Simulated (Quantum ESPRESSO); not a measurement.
# σxx against uniaxial strain in CsCl-type PdIn (space group 221): C11 (Quantum ESPRESSO, PBE)

```yaml
crystal:
  lattice:
    - [3.25396, 0.00000, 0.00000]
    - [0.00000, 3.30351, 0.00000]
    - [0.00000, 0.00000, 3.30351]
  atoms:
    - { symbol: In, position: [0.50000, 0.50000, 0.50000] }
    - { symbol: Pd, position: [0.00000, 0.00000, 0.00000] }
```

Computed with PBE, GBRV 1.5 ultrasoft (PBE) pseudopotentials (plane waves; Quantum ESPRESSO). Settings: ecutwfc = 52 Ry; ecutrho = 416 Ry; occupations = smearing; smearing = fermi-dirac; degauss = 0.0036749 Ry; potentials = {In: in_pbe_v1.4.uspp.F.UPF, Pd: pd_pbe_v1.4.uspp.F.UPF}; K_POINTS = automatic 20 20 20 0 0 0; conv_thr = 1e-10 Ry; mixing_beta = 0.7. The cell above is the first row's. The rows stretch one cube axis (x) by the strain ε and hold the other two. Stress is positive in tension. In all rows fractional positions and the k mesh are held.

```
ε (%)  σxx (GPa)
-----  ---------
-1.5       -1.92
-1.0       -1.21
-0.5       -0.52
0.0         0.14
0.5         0.77
1.0         1.37
1.5         1.95
2.0            ?
```

### Question
Fit σxx against ε with a parabola, and predict the withheld value at ε = 2.0.

### Answer
Least squares gives σxx = 0.138 + 1.2900·ε - 0.0552·ε². Residuals (row less fit): 0.001, -0.003, 0.001, 0.002, 0.001, -0.003, 0.001; standard error 0.002 (degrees of freedom: 4). The slope at ε = 0, 1.2900 GPa per cent, gives C11 ≈ 100 × 1.2900 = 129 GPa, for the static lattice. At the withheld row, σxx = 0.138 + 1.2900 × 2.0 - 0.0552 × 2.0² = 2.497 GPa. The calculation gives 2.51 GPa, 0.013 GPa above the prediction (0.3 % of the range of σxx in the table). The row lies outside the fitted rows, so this is an extrapolation.

Carrying the step between the two nearest rows on in a straight line would have given 2.53, off by 0.02; series whose last step already gives the withheld value aren't shown. The reference cell has the volume at which an earlier scan in this program and functional put its minimum by a fit. The runs keep the symmetry of the cell, so they don't test it for distortions. The unstrained cell stands at a pressure of -0.14 GPa, and the constants belong to that pressure. By symmetry this strain leaves no force on the atoms; the largest in the rows is 0.000 eV/Å. Spin polarisation is off. Without a gap such slopes are sensitive to mesh and smearing. Cutoffs and mesh are single choices, not tested for convergence of this quantity. Series with a scatter that would blur these digits, or in which a gap closes, are not shown. Strain series were run only where this level's volume lies within 10 % of a first guess from the measured size.
